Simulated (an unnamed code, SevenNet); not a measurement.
## How the lattice parameter c of BaO₂ (I4/mmm, No. 139) moves with the method

No measured value is used here.

```
level (code)         value (Å)
-------------------  ---------
SevenNet-0               6.970
LDA (unnamed code)             6.641
PBE (unnamed code)                 …
PBEsol (unnamed code)              …
PBE-D3(BJ) (unnamed code)      6.848
PBE-D4 (unnamed code)          6.851
HSE06 (unnamed code)           6.861
```

Question: Some entries are withheld; supply them.

Answer: 
- PBE (unnamed code), value (Å): 6.924
- PBEsol (unnamed code), value (Å): 6.754

K meshes differ between the levels. The unnamed code's density-functional and Hartree–Fock values are scalar-relativistic unless marked +SOC, with PAW data made under PBE.

Machine-learned potentials (SevenNet-0) are trained on DFT data: a solid inside that data is no test of them.
